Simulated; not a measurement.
Formation energies of neutral defects against the elements (graphite for carbon, diatomic gases, S8), in rock-salt MgO (eV), each at one geometry relaxed with PBE and evaluated with PBE, r2SCAN. Cell and caveats: 64-site cell; 2×2×2 shifted k-points; charged states image-corrected; no Hubbard U; finite-size errors of tenths of an eV; flagged in the runs: for some of the defects a doubtful potential alignment, a strain field that reaches the edge of the cell. Neutral Sc on the Mg site isn't a stable charge state: in PBE its +1/0 level comes out 5.07 eV above the valence band edge, past the gap of 4.46 eV, so it would give its extra electron to the conduction band. No correction for filled bands is made to its energy.

```csv
defect,PBE,r2SCAN
C on the O site,9.72,9.83
H on the O site,7.62,8.50
Mn on the Mg site,3.05,2.33
Ca on the Mg site,0.44,0.28
Si on the Mg site,5.29,5.97
O vacancy,6.60,7.31
Sc on the Mg site,1.31,1.33
Cu on the Mg site,4.98,4.99
Zn on the Mg site,2.79,2.83
```

PBE less r2SCAN: over the 9 rows with both numbers (drawn at random from the settled rows of this host; unsettled states are left out), mean -0.18 eV, median -0.04 eV, mean size 0.37 eV, from -0.88 to 0.72 eV.
